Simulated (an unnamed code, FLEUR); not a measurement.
An unnamed-code input for a self-consistent single point of HfAu (P4/nmm, 4 atoms in the cell) (DFT, PBEsol, plane waves, PAW files made with PBE):

Unnamed-code input:
```yaml
crystal:
  lattice:
    - [3.483860, 0.000000, 0.000000]
    - [0.000000, 3.483860, 0.000000]
    - [0.000000, 0.000000, 6.320520]
  atoms:
    - { symbol: Hf, position: [0.000000, 0.500000, 0.851580] }
    - { symbol: Hf, position: [0.500000, 0.000000, 0.148420] }
    - { symbol: Au, position: [0.000000, 0.500000, 0.371430] }
    - { symbol: Au, position: [0.500000, 0.000000, 0.628570] }
kpoints:
  mp_grid:
    grid: [8, 8, 4]
hamiltonian:
  xc: pbesol
  pseudopotentials:
    paw: { folder: ./paw }
    kind: paw
scf:
  occupations:
    method: gaussian
    width: 0.1 eV
output:
  forces: true
  eigenvalues: true
  stress: true
```

### Question
Give the FLEUR input for the same structure, mesh, smearing and functional.

### Answer
One input that does it (others would too):

Input of the input generator:

```
HfAu
&input film=f /
3.4838600000 0.0000000000 0.0000000000
0.0000000000 3.4838600000 0.0000000000
0.0000000000 0.0000000000 6.3205200000
1.8897261246
1.0 1.0 1.0

4
72 0.0000000000 0.5000000000 0.8515800000
72 0.5000000000 -0.0000000000 0.1484200000
79 0.0000000000 0.5000000000 0.3714300000
79 0.5000000000 0.0000000000 0.6285700000

&comp jspins=1 /
&exco xctyp='PBEs' /
&kpt div1=8 div2=8 div3=4 gamma=t /
&end /
```

```xml
<?xml version="1.0" encoding="UTF-8" standalone="no"?>
<fleurInput fleurInputVersion="0.39">
   <comment>
      HfAu                                                                                                
   </comment>
   <calculationSetup>
      <cutoffs Kmax="4.0" Gmax="14.0" GmaxXC="14.0" numbands="0"/>
      <scfLoop itmax="100" minDistance="0.00001" maxIterBroyd="99" imix="Anderson" alpha="0.05" precondParam="0.0" spinf="2.0"/>
      <coreElectrons ctail="T" frcor="F" kcrel="0" coretail_lmax="0"/>
      <xcFunctional name="PBEs" relativisticCorrections="F"/>
      <magnetism jspins="1"/>
      <soc l_soc="F" theta="0.0" phi="0.0" spav="F"/>
      <expertModes spex="0" secvar="F"/>
      <geometryOptimization l_f="T" forcealpha="1.0" forcemix="BFGS" epsdisp="0.00001" epsforce="0.00001"/>
      <ldaU l_linMix="F" mixParam="0.05" spinf="1.0"/>
   </calculationSetup>
   <cell>
      <bzIntegration valenceElectrons="86.0" mode="gauss" fermiSmearingEnergy="0.00367493">
         <kPointListSelection listName="default-1"/>
         <!-- k-points included here -->
         <xi:include xmlns:xi="http://www.w3.org/2001/XInclude" href="kpts.xml"> </xi:include>
      </bzIntegration>
      <!-- symmetry operations included here -->
      <xi:include xmlns:xi="http://www.w3.org/2001/XInclude" href="sym.xml"> </xi:include>
      <bulkLattice scale="1.0">
         <bravaisMatrix>
            <row-1>    6.5835412564489557     0.0000000000000000     0.0000000000000000</row-1>
            <row-2>    0.0000000000000000     6.5835412564489557     0.0000000000000000</row-2>
            <row-3>    0.0000000000000000     0.0000000000000000    11.9440517650567912</row-3>
         </bravaisMatrix>
      </bulkLattice>
   </cell>
   <atomSpecies>
      <species name="Hafnium (Hf)" element="Hf" atomicNumber="72">
         <mtSphere radius="2.50" gridPoints="863" logIncrement="0.015"/>
         <atomicCutoffs lmax="10" lnonsphr="8"/>
         <electronConfig flipSpins="F">
            <coreConfig>(1s1/2) (2s1/2) (2p1/2) (2p3/2) (3s1/2) (3p1/2) (3p3/2) (4s1/2) (3d3/2) (3d5/2) (4p1/2) (4p3/2) (4d3/2) (4d5/2)</coreConfig>
            <valenceConfig>(5s1/2) (5p1/2) (5p3/2) (6s1/2) (4f5/2) (4f7/2) (5d3/2) (5d5/2)</valenceConfig>
            <stateOccupation state="(5d3/2)" spinUp="0.4" spinDown="0.4"/>
            <stateOccupation state="(5d5/2)" spinUp="0.6" spinDown="0.6"/>
         </electronConfig>
         <energyParameters s="6" p="6" d="5" f="5"/>
         <lo type="SCLO" l="0" n="5" eDeriv="0"/>
         <lo type="SCLO" l="1" n="5" eDeriv="0"/>
         <lo type="SCLO" l="3" n="4" eDeriv="0"/>
      </species>
      <species name="Gold (Au)" element="Au" atomicNumber="79">
         <mtSphere radius="2.50" gridPoints="863" logIncrement="0.016"/>
         <atomicCutoffs lmax="10" lnonsphr="8"/>
         <electronConfig flipSpins="F">
            <coreConfig>(1s1/2) (2s1/2) (2p1/2) (2p3/2) (3s1/2) (3p1/2) (3p3/2) (4s1/2) (3d3/2) (3d5/2) (4p1/2) (4p3/2) (5s1/2) (4d3/2) (4d5/2) (4f5/2) (4f7/2)</coreConfig>
            <valenceConfig>(5p1/2) (5p3/2) (6s1/2) (5d3/2) (5d5/2)</valenceConfig>
            <stateOccupation state="(6s1/2)" spinUp="0.5" spinDown="0.5"/>
         </electronConfig>
         <energyParameters s="6" p="6" d="5" f="5"/>
         <lo type="SCLO" l="1" n="5" eDeriv="0"/>
         <lo type="HELO" l="2" n="6" eDeriv="0"/>
      </species>
   </atomSpecies>
   <atomGroups>
      <atomGroup species="Hafnium (Hf)">
         <relPos label="                   1">-1.000/4.000 1.000/4.000 -.1484200000</relPos>
         <relPos label="                   2">1.000/4.000 -1.000/4.000 .1484200000</relPos>
         <force calculate="T" relaxXYZ="TTT"/>
      </atomGroup>
      <atomGroup species="Gold (Au)">
         <relPos label="                   3">-1.000/4.000 1.000/4.000 .3714300000</relPos>
         <relPos label="                   4">1.000/4.000 -1.000/4.000 -.3714300000</relPos>
         <force calculate="T" relaxXYZ="TTT"/>
      </atomGroup>
   </atomGroups>
   <output dos="F" band="F" slice="F">
      <checks vchk="F" cdinf="F"/>
      <bandDOS minEnergy="-.5*Htr" maxEnergy="0.5*Htr" sigma="0.015" storeEVData="T"/>
      <vacuumDOS vacdos="F" integ="F" star="F" nstars="0" locx1="0.0" locy1="0.0" locx2="0.0" locy2="0.0" nstm="0" tworkf="0.0"/>
      <unfoldingBand unfoldBand="F" supercellX="1" supercellY="1" supercellZ="1"/>
      <plotting iplot="0" polar="F">
         <plot TwoD="T" vec1="  1.0  0.0  0.0" vec2="  0.0  1.0  0.0" vec3="  0.0  0.0  1.0" zero="  0.0  0.0  0.0" file="plot"/>
      </plotting>
      <chargeDensitySlicing numkpt="0" minEigenval="0.0" maxEigenval="0.0" nnne="0" pallst="F"/>
      <specialOutput eonly="F"/>
      <magneticCircularDichroism mcd="F" energyLo="-10.0" energyUp="0.0"/>
   </output>
  <!-- We include the file relax.xml here to enable relaxations (see documentation) -->
  <xi:include xmlns:xi="http://www.w3.org/2001/XInclude" href="relax.xml"> <xi:fallback/> </xi:include>
</fleurInput>
```

Basis settings and potentials, where a program has them, do not carry over. This input uses DFT, PBEsol, all-electron FLAPW (FLEUR), scalar-relativistic valence.

The starting cell comes from a database of computed structures (which also holds hypothetical and non-ambient phases and stackings), without a prior relaxation at this level.
